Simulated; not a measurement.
Starting structure for the (100) surface of germanium, 1 pair of surface atoms bonded, Sn on one of 2 atoms under the surface, H on every dangling bond (bottom of the slab: built like the top, H on every dangling bond, free).

```yaml
crystal:
  lattice:
    - [8.14587, 0.00000, 0.00000]
    - [0.00000, 4.07294, 0.00000]
    - [0.00000, 0.00000, 32.00000]
  atoms:
    - { symbol: Ge, position: [0.34679, 0.00000, 0.29750] }
    - { symbol: Ge, position: [0.65321, 0.00000, 0.29750] }
    - { symbol: Ge, position: [0.25000, 0.50000, 0.34250] }
    - { symbol: Ge, position: [0.75000, 0.50000, 0.34250] }
    - { symbol: Ge, position: [0.50000, 0.50000, 0.38750] }
    - { symbol: Ge, position: [0.00000, 0.50000, 0.38750] }
    - { symbol: Ge, position: [0.50000, 0.00000, 0.43250] }
    - { symbol: Ge, position: [0.00000, 0.00000, 0.43250] }
    - { symbol: Ge, position: [0.75000, 0.00000, 0.47750] }
    - { symbol: Ge, position: [0.25000, 0.00000, 0.47750] }
    - { symbol: Ge, position: [0.75000, 0.50000, 0.52250] }
    - { symbol: Ge, position: [0.25000, 0.50000, 0.52250] }
    - { symbol: Ge, position: [0.00000, 0.50000, 0.56750] }
    - { symbol: Ge, position: [0.50000, 0.50000, 0.56750] }
    - { symbol: Ge, position: [0.00000, 0.00000, 0.61250] }
    - { symbol: Ge, position: [0.50000, 0.00000, 0.61250] }
    - { symbol: Sn, position: [0.25000, 0.00000, 0.65750] }
    - { symbol: Ge, position: [0.75000, 0.00000, 0.65750] }
    - { symbol: Ge, position: [0.34679, 0.50000, 0.70250] }
    - { symbol: Ge, position: [0.65321, 0.50000, 0.70250] }
    - { symbol: H, position: [0.29356, 0.00000, 0.25035] }
    - { symbol: H, position: [0.70644, 0.00000, 0.25035] }
    - { symbol: H, position: [0.29356, 0.50000, 0.74965] }
    - { symbol: H, position: [0.70644, 0.50000, 0.74965] }
```

Calculation: PBE (plane waves to 420 eV, PAW).

Set-up: 24 atoms, 16.0 Å thick at the start with caps and adatoms; mesh 4x7x1; 0.025 eV smearing; dipole correction on; 4 atoms held, the rest relaxed; start symmetry kept, larger cells not searched; no spin, no spin-orbit, no U. Held atoms (counted from 1): 9, 10, 11, 12.

Problem. Which atoms move most when this structure relaxes, how far, and what energy is gained?

Solution. the energy falls by 0.85 eV; the two H atoms on the top face end 0.4 Å apart in height. In PBE it lies 0.06 eV a 1x1 cell over the lowest computed structure of the same composition (1 pair of surface atoms bonded, Sn on one of 2 atoms of the third shell, H on every dangling bond). Moves over a fifth of the largest (Å, atoms counted from 1):

```json
[
 {"atom": "H24", "Δx": "0.38", "Δy": "0.00", "Δz": "-0.23"},
 {"atom": "H21", "Δx": "-0.12", "Δy": "0.00", "Δz": "0.22"},
 {"atom": "H22", "Δx": "0.12", "Δy": "0.00", "Δz": "0.22"},
 {"atom": "Sn17", "Δx": "0.07", "Δy": "0.00", "Δz": "0.20"},
 {"atom": "H23", "Δx": "0.16", "Δy": "0.00", "Δz": "0.14"},
 {"atom": "Ge19", "Δx": "0.14", "Δy": "0.00", "Δz": "0.15"},
 {"atom": "Ge20", "Δx": "0.13", "Δy": "0.00", "Δz": "-0.12"},
 {"atom": "Ge1", "Δx": "-0.02", "Δy": "0.00", "Δz": "0.17"},
 {"atom": "Ge2", "Δx": "0.02", "Δy": "0.00", "Δz": "0.17"},
 {"atom": "Ge5", "Δx": "0.00", "Δy": "0.00", "Δz": "0.13"},
 {"atom": "Ge18", "Δx": "-0.13", "Δy": "0.00", "Δz": "0.00"},
 {"atom": "Ge15", "Δx": "-0.08", "Δy": "0.00", "Δz": "0.09"},
 {"atom": "Ge3", "Δx": "0.11", "Δy": "0.00", "Δz": "0.00"},
 {"atom": "Ge4", "Δx": "-0.11", "Δy": "0.00", "Δz": "0.00"},
 {"atom": "Ge6", "Δx": "0.00", "Δy": "0.00", "Δz": "-0.11"},
 {"atom": "Ge16", "Δx": "0.01", "Δy": "0.00", "Δz": "-0.11"}
]
```

Path of the relaxation:

| step | E − E_final (eV) | largest force component (eV/Å) |
|---|---|---|
| 1 | 0.845 | 1.701 |
| 2 | 0.164 | 0.776 |
| 3 | 0.018 | 0.203 |
| 4 | 0.002 | 0.095 |
| 5 | 0.000 | 0.023 |
